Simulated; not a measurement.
Take NaCl in the rock salt structure (space group Fm-3m, No. 225; a = 5.6015 Å) as the base. Axes: x, y, z lie along the cube axes.

Computed with an electronic-structure code, PBEsol, PAW, cutoff 420 eV, no spin-orbit coupling.

It is then changed as follows: uniaxial strain ε_zz = +1.50 %, all other strain components held at zero, atoms relaxed at fixed cell.

Problem. Predict the stress tensor and what it implies for the stiffness.

Solution. Stress of the strained cell less that of the base (GPa, compression positive):
```
  -0.17    0.00    0.00
   0.00   -0.17    0.00
   0.00    0.00   -0.74
```

Then −Δσ_ii/ε with ε = 0.0150 gives secant stiffness values (nonlinear terms included at this strain): C33 ≈ 50 GPa.

Stability against distortions was not tested.
